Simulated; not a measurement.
Data:

Host crystal: rock-salt TiN, a metal or without a clear band gap (PBE).

End structure of NH2 on the 1x1 (111) surface of rock-salt TiN (cut with top plane Ti), one in a 2x1 cell, started at the site 'top Ti':

```xyz
17
Lattice="6.0060 0.0000 0.0000 -1.5015 2.6007 0.0000 0.0000 0.0000 26.5000" Properties=species:S:1:pos:R:3 pbc="T T T"
Ti     0.0000     1.7338     9.6605
Ti     3.0030     1.7338     9.6605
N      0.0000     0.0000    10.7709
N      3.0030     0.0000    10.7709
Ti     1.5015     0.8669    11.9919
Ti     4.5045     0.8669    11.9919
N     -0.0016     1.7338    13.2459
N      3.0032     1.7338    13.2525
Ti    -0.0103    -0.0009    14.5097
Ti     3.0069     0.0017    14.5077
N      1.5033     0.8560    15.7213
N      4.4997     0.8724    15.7216
Ti     0.0171     1.7207    16.8146
Ti     2.9798     1.7086    16.8589
N      1.4255     2.6906    18.2906
H      2.1670     2.4933    18.9740
H      0.5528     2.7002    18.8520
```

Set-up: 17 atoms, 7.2 Å thick at the start under the adsorbate (thin: gaps and levels are the slab's own); mesh 5x10x1; 0.1 eV smearing; dipole correction on; 6 atoms held, the rest relaxed; no symmetry held; spin-polarised, no spin-orbit, no U, no dispersion correction. The slab ends with a moment of 1.0 μB a cell; the largest site moments (0.23 μB each) are on the held Ti atoms of the bare bottom face. At the end the NH2 is bonded to 3 Ti. In PBE it is, or lies within 0.03 eV of, the lowest of the starts that converged.

A negative adsorption energy means that the adsorbate is more stable on the surface than in its reference.

Task: Predict the change of the work function from PBE run with an electronic-structure code.

Result: -1.93 eV

Task: What adsorption energy against NH3(g) − ½ H2(g) does PBE give?

Result: -1.50 eV

Task: Predict the work function of the top face from PBE.

Result: 2.71 eV
